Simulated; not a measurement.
Start of a relaxation of Ga(As,N,Bi) alloy cell Bi2Ga8As3N3 (zinc blende start), prepared with a machine-learned potential:

```
CELL_PARAMETERS angstrom
      0.02755     5.69069     5.29091
      5.31846     0.00000     5.31846
      5.40611     5.80483    -0.08766
ATOMIC_POSITIONS crystal
  Ga 0.97117 0.00297 0.02288
  Ga 0.01906 0.95852 0.49906
  Ga 0.97136 0.53018 0.96829
  Ga 0.01906 0.52336 0.49906
  Ga 0.56092 0.93636 0.06096
  Ga 0.51852 0.02677 0.42795
  Ga 0.56091 0.44176 0.06096
  Ga 0.41474 0.57411 0.43704
  As 0.14513 0.13198 0.10956
  As 0.12124 0.12582 0.62711
  As 0.14513 0.61333 0.10956
  N  0.10099 0.64479 0.60944
  N  0.64783 0.11031 0.13155
  Bi 0.58863 0.15402 0.65527
  N  0.62667 0.62365 0.12603
  Bi 0.58863 0.60207 0.65527
```

The numbers are results of PBE (plane waves to 420 eV, PAW), not measurements. Spin–orbit coupling is left out. Its k-point mesh 4×4×4, Fermi–Dirac width 0.01 eV.

Held fixed: nothing of the cell; free forces relaxed under 0.03 eV/Å.

**Question.** What does it relax into, and how much energy is released?

**Answer.** The energy falls by 0.883 eV, and the end has space group Cm, which the start had and the run cannot lower.

```
CELL_PARAMETERS angstrom
     -0.11737     5.47524     5.43315
      5.31578     0.00000     5.31578
      5.71095     5.72962    -0.39517
ATOMIC_POSITIONS crystal
  Ga 0.94488 0.02654 0.00203
  Ga 0.04954 0.94200 0.48738
  Ga 0.90712 0.49128 0.11032
  Ga 0.04954 0.52108 0.48738
  Ga 0.51300 0.97028 0.04628
  Ga 0.50239 0.04363 0.41035
  Ga 0.51300 0.47044 0.04628
  Ga 0.47738 0.53790 0.44682
  As 0.11439 0.12243 0.12744
  As 0.13328 0.12534 0.61605
  As 0.11439 0.63575 0.12744
  N  0.18314 0.63765 0.54156
  N  0.62171 0.12920 0.11989
  Bi 0.63508 0.09562 0.64162
  N  0.60608 0.62318 0.14756
  Bi 0.63508 0.62769 0.64162
```
